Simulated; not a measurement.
A 72-atom cell of extra hole seeded on O in rutile SnO2, charge +1, off equilibrium (a step of a relaxation). Computed with PBE, PAW (plane waves to 420 eV). Γ-point k-points, spin-polarised from a moment of 1 μB. The relaxation began from host sites, with small random moves and a local distortion to seed the hole.

```
72
Lattice="9.655 0.000 0.000 0.000 9.655 0.000 0.000 0.000 9.715" Properties=species:S:1:pos:R:3 pbc="T T T"
Sn     0.004     0.006     0.005
Sn     2.516     2.312     1.559
O      0.902     3.892     1.670
O      1.482     1.421     0.006
O      3.294     3.363     0.024
O      3.895     0.941     1.623
Sn     0.006     0.001     3.232
Sn     2.452     2.421     4.812
O      0.959     3.866     4.811
O      1.519     1.461     3.280
O      3.300     3.385     3.240
O      3.895     0.927     4.864
Sn     0.005    -0.007     6.474
Sn     2.460     2.451     8.093
O      0.971     3.876     8.053
O      1.481     1.486     6.484
O      3.341     3.340     6.474
O      3.898     0.941     8.093
Sn    -0.112     4.913    -0.084
Sn     2.409     7.301     1.622
O      0.927     8.718     1.624
O      1.515     6.357    -0.005
O      3.346     8.168     0.006
O      3.934     5.718     1.604
Sn    -0.109     4.860     3.371
Sn     2.417     7.248     4.853
O      0.934     8.724     4.849
O      1.480     6.366     3.222
O      3.349     8.170     3.246
O      3.899     5.753     4.860
Sn     0.009     4.825     6.476
Sn     2.410     7.237     8.103
O      0.934     8.715     8.102
O      1.474     6.307     6.471
O      3.348     8.182     6.481
O      3.896     5.758     8.088
Sn     4.821    -0.006    -0.004
Sn     7.197     2.413     1.579
O      5.765     3.889     1.614
O      6.301     1.486     0.002
O      8.192     3.365     0.054
O      8.768     0.971     1.613
Sn     4.832    -0.006     3.242
Sn     7.249     2.417     4.862
O      5.767     3.892     4.863
O      6.304     1.488     3.237
O      8.123     3.370     3.258
O      8.715     0.929     4.863
Sn     4.835    -0.004     6.479
Sn     7.250     2.412     8.096
O      5.761     3.886     8.101
O      6.304     1.476     6.470
O      8.181     3.348     6.482
O      8.722     0.931     8.105
Sn     4.829     4.836     0.002
Sn     7.247     7.236     1.616
O      5.752     8.720     1.622
O      6.307     6.315     0.006
O      8.171     8.170    -0.007
O      8.759     5.781     1.577
Sn     4.822     4.830     3.245
Sn     7.237     7.242     4.850
O      5.768     8.720     4.853
O      6.306     6.312     3.246
O      8.172     8.166     3.238
O      8.716     5.768     4.855
Sn     4.824     4.819     6.476
Sn     7.247     7.246     8.101
O      5.755     8.725     8.102
O      6.311     6.303     6.484
O      8.179     8.179     6.483
O      8.728     5.758     8.102
```

Task: Which atoms (counted from 1) feel the largest forces, and how much energy is released by the end of this relaxation?

Result: 
```csv
atom,Fx,Fy,Fz,size (eV/Å)
Sn25,2.01,-0.92,-4.01,4.58
Sn19,2.62,-1.50,2.72,4.07
Sn2,-2.65,1.79,1.62,3.58
O72,-0.79,0.77,-1.59,1.93
O66,-0.66,0.73,1.59,1.87
O6,1.16,-1.12,-0.05,1.61
```
Relaxation lowers the energy by 1.50 eV. This comes from undoing the starting displacements (mainly of the three Sn around O3, which were pushed outwards), not from forming a polaron: with PBE the hole ends spread evenly over the oxygen atoms.
